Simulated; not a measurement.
**A computed series for CdSiP2: response to strain**

The reference is CdSiP2 in the chalcopyrite structure (space group I-42d, No. 122; a = 5.644 Å, c = 10.500 Å). Axes: x, y, z lie along a, b, c of the conventional cell.

Strains are applied to the cell and any free atomic positions relax; under biaxial strain the out-of-plane vector relaxes too; under stress the whole cell relaxes.

Levels (PAW): PBEsol (420 eV, no spin-orbit coupling); r2SCAN (500 eV, without spin-orbit coupling); HSE06 (420 eV, without spin-orbit coupling).

Band gaps by level, all at the geometries relaxed with PBEsol:

```csv
case,PBEsol,r2SCAN,HSE06
base,1.24 eV,1.59 eV,2.00 eV
"biaxial strain +2.22 %, plane normal [001], relaxed out of plane",1.04 eV,1.38 eV,1.77 eV
uniaxial strain ε_zz = +0.90 %,1.31 eV,1.66 eV,2.06 eV
"uniaxial stress, 3 GPa compression along z",0.81 eV,1.15 eV,1.54 eV
```

Single points use the geometry relaxed with PBEsol. Stability under load was not tested beyond the relaxation.
